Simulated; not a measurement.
## Ti3SiC2 with two functionals, pressure −1 GPa

The parent structure is Ti$_{3}$SiC$_{2}$ (space group P6_3/mmc, No. 194; a = 3.0728 Å, c = 17.7228 Å).

(Cell as relaxed with PBE.)

Levels (PAW): PBE (420 eV, without spin-orbit coupling); PBEsol (420 eV, no spin-orbit coupling).

Each level relaxes its own structure.

```csv
base,PBE,PBEsol
volume per atom,12.08 Å³,11.74 Å³
lattice parameter a,307.3 pm,304.2 pm
band gap,zero,zero
```

It is then changed as follows: a negative pressure, −1 GPa.

| quantity | PBE | PBEsol |
|---|---|---|
| c/a ratio | 5.768 | 5.777 |
| shortest interatomic distance | 209.5 pm | 207.7 pm |

PBE's c/a ratio lies 0.0098 below PBEsol's; PBE's shortest interatomic distance lies 1.8 pm above PBEsol's (0.9 %). Neither level is exact; PBEsol is the comparison here, not a measurement.

Load acts through the strain it causes; cell and atoms are relaxed under it. Stability against distortions was not tested. All final runs are without spin polarisation.
